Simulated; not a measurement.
The reference is AlP in the zinc blende structure (space group F-43m, No. 216).

```
CELL_PARAMETERS angstrom
      0.00000     2.75388     2.75388
      2.75388     0.00000     2.75388
      2.75388     2.75388     0.00000
ATOMIC_POSITIONS crystal
  P  0.25000 0.25000 0.25000
  Al 0.00000 0.00000 0.00000
```

Cartesian axes are those of the cell as printed.

Level of theory: plane-wave PAW DFT at the PBE level (unnamed code 420 eV), no spin-orbit coupling.

Base values:

Band gap: 1.63 eV
Smallest direct gap: 3.09 eV

It is then changed as follows: biaxial strain −0.37 %, plane normal [001], relaxed out of plane (Cartesian); in-plane vectors clamped, the third vector and the atoms free.

Q: Predict the new band gap.

A: The band gap drops by 0.03 eV to 1.60 eV.

Q: Predict the new smallest direct gap.

A: The smallest direct gap rises by 0.02 eV, from 3.09 eV to 3.11 eV.

Stability against distortions was not tested.
